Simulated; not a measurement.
This input is the reference run, KF in the rock salt structure (space group Fm-3m, No. 225), computed with Kohn–Sham DFT with the PBE functional, run with PAW and 420 eV plane waves, spin-orbit coupling left out:

Input:
```yaml
crystal:
  lattice:
    - [0, 2.7103720322, 2.7103720322]
    - [2.7103720322, 0, 2.7103720322]
    - [2.7103720322, 2.7103720322, 0]
  atoms:
    - { symbol: K, position: [0, 0, 0] }
    - { symbol: F, position: [0.5, 0.5, 0.5] }
basis: { ecutwfc: 420, ecutrho_ratio: 4, xc_grid: 2, fft_grid_basis: typed }
kpoints: { mp_grid: { grid: [11, 11, 11] } }
hamiltonian:
  xc: pbe
  dispersion: none
  pseudopotentials: { kind: paw }
scf: { occupations: { method: fermi_dirac, width: 0.05 }, convergence: { dr2_threshold: 0.0000000002 } }
output: { forces: true, stress: true }
checkpoint: { write: state.ck, write_every: 1000 }
```

Write the input for this change: tensor shear ε_xy = +1.14 % (engineering shear γ = 0.0228), atoms relaxed at fixed cell.


Input:
```yaml
crystal:
  lattice:
    - [0.0308982412, 2.7103720322, 2.7103720322]
    - [2.7103720322, 0.0308982412, 2.7103720322]
    - [2.7412702734, 2.7412702734, 0]
  atoms:
    - { symbol: K, position: [0, 0, 0] }
    - { symbol: F, position: [0.5, 0.5, 0.5] }
basis: { ecutwfc: 420, ecutrho_ratio: 4, xc_grid: 2, fft_grid_basis: typed }
kpoints: { mp_grid: { grid: [11, 11, 11] } }
hamiltonian:
  xc: pbe
  dispersion: none
  pseudopotentials: { kind: paw }
scf: { occupations: { method: fermi_dirac, width: 0.05 }, convergence: { dr2_threshold: 0.0000000002 } }
relax: { f_tol: 0.005, max_steps: 50 }
output: { forces: true, stress: true }
checkpoint: { write: state.ck, write_every: 1000 }
```
This is the input that was run.

The cells carry an imposed strain or load. Stability against distortions was not tested.
